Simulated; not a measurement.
## (CaS)4/(LiBr)16 rock salt (001) superlattice on LiBr

A (001) superlattice of 4 layers of CaS and 16 of LiBr (both in the rock salt type), in-plane lattice that of LiBr; the cell holds Ca4S4Li16Br16. Offsets are the edge of LiBr less that of CaS.

Methods: PBE (plane waves to 420 eV, PAW); HSE06 (plane waves to 420 eV, PAW). Geometries and values that name no level are of the first. No spin–orbit coupling; PBE gaps are too small against experiment. Its k-point mesh 6×6×1, Fermi–Dirac width 0.01 eV. HSE06 ran on meshes of its own (5×5×4); its edges and gaps are taken over the mesh and over extra points off it, mostly where PBE has its edges.

* **period**: 55.90 Å
* **in-plane lattice vector**: 3.896 Å
* **strain of bulk CaS held on this lattice, in plane and along the normal**: -3.53 %, then +1.44 %
* **PBE gap of the superlattice over the mesh and listed points off it**: 2.41 eV
* **valence offset, LiBr less CaS (PBE)**: -0.86 eV
* **conduction offset, LiBr less CaS (PBE)**: +1.83 eV
* **alignment (PBE)**: type I (straddling)
* **valence offset, LiBr less CaS (HSE06 edges on the PBE line-up)**: -1.05 eV
* **conduction offset, LiBr less CaS (HSE06 edges on the PBE line-up)**: +1.81 eV
* **alignment (HSE06 edges on the PBE line-up)**: type I (straddling)

```xyz
40
Lattice="3.8962 0.0000 0.0000 0.0000 3.8962 0.0000 0.0000 0.0000 55.8950" Properties=species:S:1:pos:R:3 pbc="T T T"
Ca     0.0000     0.0000     0.0982
S      1.9481     1.9481     0.0355
Ca     1.9481     1.9481     2.9462
S      0.0000     0.0000     2.9686
Ca     0.0000     0.0000     5.8670
S      1.9481     1.9481     5.8446
Ca     1.9481     1.9481     8.7151
S      0.0000     0.0000     8.7778
Li     0.0000     0.0000    11.3897
Br     1.9481     1.9481    11.6739
Li     1.9481     1.9481    14.5055
Br     0.0000     0.0000    14.4226
Li     0.0000     0.0000    17.1637
Br     1.9481     1.9481    17.1985
Li     1.9481     1.9481    19.9605
Br     0.0000     0.0000    19.9475
Li     0.0000     0.0000    22.7007
Br     1.9481     1.9481    22.7060
Li     1.9481     1.9481    25.4637
Br     0.0000     0.0000    25.4615
Li     0.0000     0.0000    28.2177
Br     1.9481     1.9481    28.2187
Li     1.9481     1.9481    30.9760
Br     0.0000     0.0000    30.9755
Li     0.0000     0.0000    33.7323
Br     1.9481     1.9481    33.7328
Li     1.9481     1.9481    36.4906
Br     0.0000     0.0000    36.4896
Li     0.0000     0.0000    39.2447
Br     1.9481     1.9481    39.2468
Li     1.9481     1.9481    42.0076
Br     0.0000     0.0000    42.0023
Li     0.0000     0.0000    44.7478
Br     1.9481     1.9481    44.7608
Li     1.9481     1.9481    47.5446
Br     0.0000     0.0000    47.5098
Li     0.0000     0.0000    50.2028
Br     1.9481     1.9481    50.2857
Li     1.9481     1.9481    53.3186
Br     0.0000     0.0000    53.0344
```
